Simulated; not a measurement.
Unnamed-code run on LuFe2B2 (I4mm, 5 atoms in the cell): self-consistent single point.

Computed with PBEsol, default PAW files made with PBE (plane waves; the unnamed code).

```
CELL_PARAMETERS angstrom
     -1.71407     1.71407     4.63813
      1.71407    -1.71407     4.63813
      1.71407     1.71407    -4.63813
ATOMIC_POSITIONS crystal
  Lu 0.00539 0.00539 0.00000
  Fe 0.75000 0.25000 0.50000
  Fe 0.25000 0.75000 0.50000
  B  0.60630 0.60630 0.00000
  B  0.39370 0.39370 0.00000
```
Moments meant for the start (each program seeds them in its own way; μB, in the order of the atoms Lu Fe Fe B B): 0.0 4.0 4.0 0.0 0.0.

Reference input (self-consistent single point, DFT, PBEsol, plane waves, default PAW files made with PBE): basis.ecutwfc = 420 eV; kpoints.mp_grid.grid = 8 8 8; hamiltonian.xc = pbesol; hamiltonian.pseudopotentials = {kind: paw} (the program's default PAW files); magnetization.spin_polarized = true; scf.occupations.method = fermi_dirac; scf.occupations.width = 0.1 eV. This run's input differs from it in these lines:

Unnamed-code input:
```diff
@@ -15,3 +15,3 @@
 kpoints:
-  mp_grid: { grid: [8, 8, 8] }
+  mp_grid: { grid: [7, 7, 7] }
 hamiltonian:
@@ -22,3 +22,3 @@
 scf:
-  occupations: { method: fermi_dirac, width: 0.1 eV }
+  occupations: { method: fermi_dirac, width: 0.02 eV }
 output:
```

Output (repeated stretches shortened):

```
SCF iter   1: F=—  HF=-23825.632697 eV  |F-HF|=—  |Δ(HF+E_count)|=         —  Δρ=2.81e-1 (↑2.81e-1 ↓6.27e-2)  dr2=3.36e1  dr2_m=1.28e1  M=3.154 μB ∫|m|=3.628 μB  β_m=0.30  ethr=3.10e-3  ⟨swp⟩=5.5  Hψ=15438  notcnv=0
Mixer restart at iter 1: flushing history
all-band conjugate gradients solve this SCF's bands
preconditioner: auto → Kerker (q_TF=auto, 2.795 Å⁻¹)
spin=Collinear: Kerker preconditioning applied to the charge; magnetization (m = ρ↑ − ρ↓) channel mixes plain (no charge-response kernel on spin).
   [... lines left out ...]
SCF iter  13: F=—  HF=-23817.109944 eV  |F-HF|=—  |Δ(HF+E_count)|=   2.70e-8  Δρ=5.58e-6 (↑3.06e-6 ↓5.58e-6)  dr2=3.75e-8  dr2_m=1.18e-9  M=2.982 μB ∫|m|=3.503 μB  β_m=0.96  ethr=2.30e-10  ⟨swp⟩=3.4  Hψ=7846  notcnv=0  defer=362
SCF iter  14: F=-23817.109944 eV  HF=-23817.109944 eV  |F-HF|=1.25e-9  |Δ(HF+E_count)|=  1.06e-10  Δρ=9.33e-7 (↑5.85e-7 ↓9.33e-7)  dr2=1.69e-9  dr2_m=4.18e-11  M=2.982 μB ∫|m|=3.503 μB  ethr=5.96e-11  ⟨swp⟩=11.7  Hψ=20314  notcnv=0
SCF 1 converged in 14 iterations: F = -23817.109944 eV  dr2 = 1.69e-9
Magnetization: 2.9822 μB (32.9911 up, 30.0089 down)
Absolute magnetization: 3.5057 μB (∫|ρ↑−ρ↓|, with the PAW one-centre terms)
Spin contamination: 0.1212 ħ² per cell (⟨S²⟩ above its minimum at these occupations)
Per-site moments (μB) at R_I (Å): [(-0.016376196534576098, 1.0718868778378396), (1.5224117878985202, 0.8956960524630764), (1.522411787898521, 0.8956960524630764), (-0.06741907370274733, 0.8135046359549998), (-0.06749299475885372, 0.8135046359549998)]
Free energy (F): -23817.109944 eV
Internal energy: -23817.106892 eV  (E = F + TS)
E sigma→0 (E₀):  -23817.108418 eV
Entropy (-TS):   -0.003052 eV (-0.610 meV/atom)
Fermi energy:    17.644262 eV
--- Forces (eV/Å), atoms counted from 1 ---
  atom   1  Lu     0.00000000    -0.00000000    -0.63967147
   [... lines left out ...]
  atom   5  B     -0.00000000     0.00000000    -0.23254613
--- Stress (GPa, compression-positive) ---
       -3.179572       0.000000      -0.000000
        0.000000      -3.179572       0.000000
       -0.000000      -0.000000      -6.427914
  P = ⅓ Tr σ = -4.2624 GPa (-42.624 kbar)
  The stress holds the Pulay correction. Without it, at fixed plane waves, as pw.x and ABINIT print it: P = -4.4070 GPa
```

The run converged in 14 iterations. Against the reference run the free energy goes up by 8.1 meV/atom, the pressure goes from -4.69 to -4.26 GPa, the largest force goes from 0.629 to 0.640 eV/Å and the size of the net moment goes from 0.56 to 0.60 μB/atom.

The starting cell comes from a database of computed structures (which also holds hypothetical and non-ambient phases and stackings), without a prior relaxation at this level. Its lattice was rescaled by up to half a per cent. One atom was moved a little off its site on purpose. The magnetic order is the one reached from the typed start; others were not searched systematically. With a pressure of about -4 GPa the cell is away from its equilibrium volume at this level. The unnamed code's pressure includes its estimate of the finite-basis (Pulay) stress.

Cost on one core of a shared machine: roughly 30 s.
